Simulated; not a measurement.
Response to strain in ZnInGaO4

Consider an ordered model cell of ZnInGaO4 (space group R3m, No. 160), with Ga and Zn in separate layers. In the real crystal they share one site at random.

```xyz
7
Lattice="1.6553 0.9557 8.5874 -1.6553 0.9557 8.5874 0.0000 -1.9114 8.5874" Properties=species:S:1:pos:R:3 pbc="T T T"
In     0.0000     0.0000    25.6830
Ga     0.0000     0.0000     5.4847
Zn     0.0000     0.0000    20.1268
O      0.0000     0.0000     3.5168
O      0.0000     0.0000    22.6442
O      0.0000     0.0000     7.4357
O      0.0000     0.0000    18.1571
```

Cartesian axes are those of the cell as printed.

Strains are applied to the cell and any free atomic positions relax; under biaxial strain the out-of-plane vector relaxes too.

Method: r2SCAN (PAW, no spin-orbit coupling).

Computed cases, in order: biaxial strain −3.73 %, plane normal [001], relaxed out of plane; biaxial strain −1.21 %, plane normal [001], relaxed out of plane; biaxial strain −0.54 %, plane normal [001], relaxed out of plane; the unstrained base; biaxial strain +4.09 %, plane normal [001], relaxed out of plane.

Question: Between which two neighbouring cases does the gap turn between direct and indirect?

Answer: Between the unstrained base (1.77 eV, direct at Γ) and biaxial strain +4.09 %, plane normal [001], relaxed out of plane (1.55 eV, indirect, from a valence-band maximum away from Γ to a conduction-band minimum at Γ). The whole series: biaxial strain −3.73 %, plane normal [001], relaxed out of plane: 1.79 eV, direct at Γ; biaxial strain −1.21 %, plane normal [001], relaxed out of plane: 1.77 eV, direct at Γ; biaxial strain −0.54 %, plane normal [001], relaxed out of plane: 1.77 eV, direct at Γ; the unstrained base: 1.77 eV, direct at Γ; biaxial strain +4.09 %, plane normal [001], relaxed out of plane: 1.55 eV, indirect, from a valence-band maximum away from Γ to a conduction-band minimum at Γ.

Whether these cells are dynamically stable was not tested.
